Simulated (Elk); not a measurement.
**Elk on Li₃Ce (Fm-3m, 4 atoms in the cell)**

The first run did not converge. Several remedies were tried. Method: DFT, LDA (PW92), all-electron FP-LAPW, Elk's shipped species files, APW+lo basis with extra local orbitals.

Input as run:

```
tasks
  0

spinpol
  .true.

reducebf
  0.7

rgkmax
  8.0

gmaxvr
  14.0

nxlo
  2

lorbcnd
  .true.

lmaxi
  2

stype
  0

swidth
  0.00367493

maxscl
  100

scale
  9.945767591

avec
    0.0000000000    0.7071067812    0.7071067812
    0.7071067812    0.0000000000    0.7071067812
    0.7071067812    0.7071067812    0.0000000000

sppath
  'species/'

atoms
  2
  'Li.in'
  3
  0.2500000000  0.2500000000  0.2500000000    0.0 0.0 0.0
  0.7500000000  0.7500000000  0.7500000000    0.0 0.0 0.0
  0.5000000000  0.5000000000  0.5000000000    0.0 0.0 0.0
  'Ce.in'
  1
  0.0000000000  0.0000000000  0.0000000000    0.0 0.0 -1.0

ngridk
  4 4 4
```

Log, with long lists cut:

```
│ Self-consistent loop started │
│ Loop number : 1 │
 total energy                :     -8814.23322633
 total moment                :   0.8754784071
│ Loop number : 2 │
 total energy                :     -8815.59747482
 total moment                :   0.8824522196
RMS change in Kohn-Sham potential (target) :   0.6077089034     (  0.1000000000E-05)
Absolute change in total energy (target)   :    1.364248497     (  0.1000000000E-03)
│ Loop number : 3 │
 total energy                :     -8823.21124593
 total moment                :   0.8659617701
RMS change in Kohn-Sham potential (target) :   0.5451154426     (  0.1000000000E-05)
Absolute change in total energy (target)   :    7.954833228     (  0.1000000000E-03)
│ Loop number : 4 │
   [... lines left out ...]
Absolute change in total energy (target)   :    242.7633467     (  0.1000000000E-03)
│ Loop number : 98 │
 total energy                :     -8805.46865585
 total moment                :   0.9610815809
RMS change in Kohn-Sham potential (target) :   0.4826692023     (  0.1000000000E-05)
Absolute change in total energy (target)   :    12.80262763     (  0.1000000000E-03)
│ Loop number : 99 │
 total energy                :     -9043.97127221
 total moment                :    5.186868215
RMS change in Kohn-Sham potential (target) :    1.006712813     (  0.1000000000E-05)
Absolute change in total energy (target)   :    235.3019595     (  0.1000000000E-03)
│ Loop number : 100 │
Reached self-consistent loops maximum

Energies :
 Fermi                       :     0.148645410300
 xc effective B-field        :    -0.463681906191E-02
 external B-field            :      0.00000000000
 total energy                :     -8764.42542713
 (external B-field energy excluded from total)

Density of states at Fermi energy :    101.2475030
 (states/Hartree/unit cell)

Estimated indirect band gap :   0.1147695853E-02
   [... lines left out ...]
Estimated direct band gap   :   0.5423682729E-02
   [... lines left out ...]
 interstitial                :    6.528805543
 muffin-tins (core leakage)
  species :    1 (Li)
   atom    1                 :    2.210583797     (   0.000000000    )
   atom    2                 :    2.210583797     (   0.000000000    )
   atom    3                 :    2.195407989     (   0.000000000    )
  species :    2 (Ce)
   atom    1                 :    53.85461887     (  0.3093787126E-03)
 total in muffin-tins        :    60.47119446
 total calculated charge     :    67.00470336
 total charge                :    67.00000000
 error                       :   0.4703360411E-02

Moments :
 interstitial                :   0.7280109784
 muffin-tins
  species :    1 (Li)
   atom    1                 :   0.3100541415E-01
   atom    2                 :   0.3100541415E-01
   atom    3                 :   0.2776298119E-01
  species :    2 (Ce)
   atom    1                 :   0.1435473778
 total in muffin-tins        :   0.2333211873
 total moment                :   0.9613321656

│ Self-consistent loop stopped │
```

Which changes of the SCF settings fix it?

Several could match; the one computed here: Convergence came with: broydpm: default → 0.2 0.15.

| change | ending | iterations | energy (eV/atom) | net moment (μB/atom) |
|---|---|---|---|---|
| rmtall: default → 1.8 bohr | not converged | 100 | – | – |
| broydpm: default → 0.05 0.15 | not converged | 100 | – | – |
| mixtype: default → 1 | not converged | 100 | – | – |
| broydpm: default → 0.2 0.15 | converged | 50 | -60416.0368 | 0.53 |
| stype: 0 → default; swidth: 0.00367493 Ha → 0.00734986 Ha | not converged | 100 | – | – |

The starting cell comes from a database of computed structures (which also holds hypothetical and non-ambient phases and stackings), without a prior relaxation at this level. Spin-orbit coupling is off.
